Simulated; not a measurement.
Output of an unnamed-code run (abridged):

```
WARN the atoms were moved onto the symmetric positions of the space group found under crystal.symmetry.tolerance 1.0e-5 (fractional …
WARN basis.ecutwfc = 420 eV, the default
WARN dft: RAYON_NUM_THREADS=1 ignored (pool sized by the plan → 1); use --threads N
Pseudopotentials: kind: paw
Pseudopotential: Al, paw, valence charge 3
Pseudopotential: Ru, paw, valence charge 16
Crystal: 10 atoms, lattice volume = 282.723 Å³
Basis set: ecut = 420 eV, 5525 PW (Γ), exchange–correlation on 60×60×240 points (8 copies of the dense FFT grid, shifted against one another)
Bands: 58, of which v1, the nominal top of the filled ones, is band 48 counted from 1 (47 counted from 0)
Symmetry: 6 space group operations
Space group: P3m1 (ITA 156), of the structure as read, at distance tolerance 6.6e-5 Å
k-points: 7 of 36 (time reversal used)
Initial density: superposition of atomic densities (neutral atoms: chi_scale 0, normalization atom)
Initial wavefunctions: pseudopotential atomic-orbital guess
Eigensolver: davidson
Functional: x = pbe(κ = 0.804, μ = 0.2195149727645171), c = pbe(β = 0.06672455060314922)
SCF iter   1: F=—  HF=-32087.853601 eV  |F-HF|=—  |Δ(HF+E_count)|=         —  Δρ=7.13e-2  dr2=6.74e1  ethr=3.10e-3  ⟨swp⟩=10.1  Hψ=1933  notcnv=0
all-band conjugate gradients solve this SCF's bands
preconditioner: auto → LDOS
SCF iter   2: F=—  HF=-32086.662411 eV  |F-HF|=—  |Δ(HF+E_count)|=    1.19e0  Δρ=6.74e-2  dr2=3.75e1  ethr=3.10e-3  ⟨swp⟩=7.1  Hψ=1310  notcnv=0  defer=2
SCF iter   3: F=—  HF=-32081.996152 eV  |F-HF|=—  |Δ(HF+E_count)|=    4.67e0  Δρ=1.42e-2  dr2=2.17e0  ethr=3.10e-3  ⟨swp⟩=5.3  Hψ=1010  notcnv=0  defer=2
SCF iter   4: F=—  HF=-32081.980912 eV  |F-HF|=—  |Δ(HF+E_count)|=   1.52e-2  Δρ=5.75e-3  dr2=1.47e-1  ethr=2.29e-3  ⟨swp⟩=2.3  Hψ=520  notcnv=0  defer=2
SCF iter   5: F=—  HF=-32081.956691 eV  |F-HF|=—  |Δ(HF+E_count)|=   2.42e-2  Δρ=1.62e-3  dr2=1.72e-2  ethr=1.55e-4  ⟨swp⟩=2.0  Hψ=660  notcnv=0  defer=4
SCF iter   6: F=—  HF=-32081.958518 eV  |F-HF|=—  |Δ(HF+E_count)|=   1.83e-3  Δρ=9.19e-4  dr2=4.06e-3  ethr=1.81e-5  ⟨swp⟩=2.7  Hψ=728  notcnv=0  defer=4
SCF iter   7: F=—  HF=-32081.958166 eV  |F-HF|=—  |Δ(HF+E_count)|=   3.52e-4  Δρ=3.61e-4  dr2=7.33e-4  ethr=4.28e-6  ⟨swp⟩=2.3  Hψ=609  notcnv=0  defer=4
SCF iter   8: F=—  HF=-32081.958147 eV  |F-HF|=—  |Δ(HF+E_count)|=   1.92e-5  Δρ=1.29e-4  dr2=1.19e-4  ethr=7.72e-7  ⟨swp⟩=1.9  Hψ=511  notcnv=0  defer=4
SCF iter   9: F=—  HF=-32081.958155 eV  |F-HF|=—  |Δ(HF+E_count)|=   8.61e-6  Δρ=4.28e-5  dr2=9.21e-6  ethr=1.25e-7  ⟨swp⟩=1.7  Hψ=492  notcnv=0  defer=4
SCF iter  10: F=—  HF=-32081.957648 eV  |F-HF|=—  |Δ(HF+E_count)|=   5.07e-4  Δρ=1.52e-5  dr2=7.46e-7  ethr=9.70e-9  ⟨swp⟩=2.3  Hψ=625  notcnv=0  defer=4
SCF iter  11: F=-32081.957648 eV  HF=-32081.957648 eV  |F-HF|=9.61e-8  |Δ(HF+E_count)|=   3.42e-8  Δρ=4.03e-6  dr2=9.43e-8  ethr=1.05e-10  ⟨swp⟩=14.3  Hψ=2209  notcnv=0
SCF 1 converged in 11 iterations: F = -32081.957648 eV  dr2 = 9.43e-8
SCF converged after 11 iterations
Free energy (F): -32081.957648 eV
Harris-Foulkes:  -32081.957648 eV  (|F-HF|=9.61e-8)
Internal energy: -32081.566925 eV  (E = F + TS)
E sigma→0 (E₀):  -32081.762286 eV
Entropy (-TS):   -0.390723 eV (-39.072 meV/atom)
Fermi energy:    5.384104 eV
--- Per-component energies (eV) ---
  E_band       = -1597.290600
  E_kinetic    = 2419.048444
  E_local      = -49707.073577  (includes V_loc(G=0)·N_el)
  E_nonlocal   = 2132.274626
  E_hartree    = 23117.810782
  E_xc         = -1034.286701
  E_vxc        = -1214.646360  (∫ρ·V_xc dr)
  E_paw        = -19863.907510  (= ΣΔE_a)
  E_vpaw       = -1462.516155  (= ΣTr[D̂ρ^β])
  E_aug_tail   = 0.003298  (compensation charges beyond the density's cutoff)
  E_ewald      = 10854.563714
  E_smearing   = -0.390723  (= −TS)
  E_closure    = -0.000000  (closes the sum)
  Σ components = -32081.957648   (vs F -32081.957648, Δ=0.00e0)
--- Forces (eV/Å), atoms counted from 1 ---
  atom   1  Al    -0.00000000     0.00000000    -0.19309488
  atom   2  Al    -0.00000000    -0.00000000    -0.21034497
  atom   3  Al    -0.00000000     0.00000000    -0.07188011
  atom   4  Al     0.00000000     0.00000000     0.10512137
  atom   5  Al    -0.00000000    -0.00000000    -0.64089194
  atom   6  Ru     0.00000000     0.00000000     1.17802664
  atom   7  Ru    -0.00000000     0.00000000    -0.64221223
  atom   8  Ru     0.00000000    -0.00000000     0.13906395
  atom   9  Ru    -0.00000000     0.00000000     0.10746716
  atom  10  Ru    -0.00000000     0.00000000     0.22872443
  max |Σ_I F_I| component: 2.06e-5 eV/Å
--- Stress (GPa, compression-positive) ---
       -4.900320       0.000000      -0.000000
        0.000000      -4.900320       0.000000
       -0.000000       0.000000      -2.178863
  P = ⅓ Tr σ = -3.9932 GPa (-39.932 kbar)
  The stress holds the Pulay correction. Without it, at fixed plane waves, as pw.x and ABINIT print it: P = -4.0455 GPa
--- Band table (eV; the first three rows and the last of 7) ---
  k-point 0: bands = ["-66.5269", "-66.4768", "-66.4066", "-66.1920", "-66.0884", "-36.5845", "-36.5845", "-36.5608", "-36.5166", "-36.5166", "-36.4979", "-36.4487", "-36.4487", "-36.4230", "-36.2762", "-36.2762", "-36.2285", "-36.1600", "-36.0724", [...]
  k-point 1: bands = ["-66.5264", "-66.4769", "-66.4068", "-66.1921", "-66.0884", "-36.5902", "-36.5877", "-36.5678", "-36.5170", "-36.5116", "-36.5025", "-36.4471", "-36.4441", "-36.4226", "-36.2755", "-36.2748", "-36.2277", "-36.1591", "-36.0726", [...]
  k-point 2: bands = ["-66.5253", "-66.4772", "-66.4072", "-66.1923", "-66.0885", "-36.6027", "-36.5939", "-36.5759", "-36.5181", "-36.5178", "-36.4979", "-36.4441", "-36.4379", "-36.4214", "-36.2739", "-36.2718", "-36.2261", "-36.1572", "-36.0729", [...]
  k-point 6: bands = ["-66.5245", "-66.4774", "-66.4075", "-66.1924", "-66.0885", "-36.6049", "-36.6027", "-36.5858", "-36.5215", "-36.5112", "-36.5033", "-36.4397", "-36.4336", "-36.4215", "-36.2724", "-36.2698", "-36.2249", "-36.1559", "-36.0725", [...]
```

The structure:

```xyz
10
Lattice="4.2888 0.0000 0.0000 2.1444 3.7142 0.0000 0.0000 0.0000 17.7488" Properties=species:S:1:pos:R:3 pbc="T T T"
Al     4.1134     3.1964     5.8610
Al     1.9690     1.9583     7.5829
Al     4.1134     0.7203     9.3049
Al     4.1134     3.1964    11.0268
Al     1.9690     1.9583    12.7488
Ru     1.9690     1.9583     5.0000
Ru     4.1134     0.7203     6.7220
Ru     4.1134     3.1964     8.4439
Ru     1.9690     1.9583    10.1659
Ru     4.1134     0.7203    11.8878
```

Problem. What input produced this log?

Solution. Other spellings and defaults could give the same log, and not every line can be read from it. The input that was run (DFT, PBE, plane waves, PAW files):

Unnamed-code input:
```yaml
# AlRu
crystal:
  lattice:
    - [4.288753, 0.000000, 0.000000]
    - [2.144376, 3.714169, 0.000000]
    - [0.000000, 0.000000, 17.748800]
  atoms:
    - { symbol: Al, position: [0.528826, 0.860587, 0.330220] }
    - { symbol: Al, position: [0.195493, 0.527253, 0.427235] }
    - { symbol: Al, position: [0.862160, 0.193920, 0.524255] }
    - { symbol: Al, position: [0.528826, 0.860587, 0.621270] }
    - { symbol: Al, position: [0.195493, 0.527253, 0.718291] }
    - { symbol: Ru, position: [0.195493, 0.527253, 0.281709] }
    - { symbol: Ru, position: [0.862160, 0.193920, 0.378730] }
    - { symbol: Ru, position: [0.528826, 0.860587, 0.475745] }
    - { symbol: Ru, position: [0.195493, 0.527253, 0.572765] }
    - { symbol: Ru, position: [0.862160, 0.193920, 0.669780] }
kpoints:
  mp_grid: { grid: [6, 6, 1] }
hamiltonian:
  xc: pbe
  pseudopotentials: { paw: { folder: ./paw }, kind: paw }
scf:
  occupations: { method: fermi_dirac, width: 0.1 }
output:
  forces: true
  eigenvalues: true
  stress: true
```

The starting cell comes from a database of computed structures (which also holds hypothetical and non-ambient phases and stackings), without a prior relaxation at this level. The slab is cut from that crystal, and its faces are unrelaxed. Its lattice was rescaled in the plane by a random factor within 2.5 % of one. Spin polarisation is off. The two faces of this cut differ, and no dipole correction was used. Forces in this geometry exceed 1 eV/Å.

The unnamed code is an electronic-structure program.
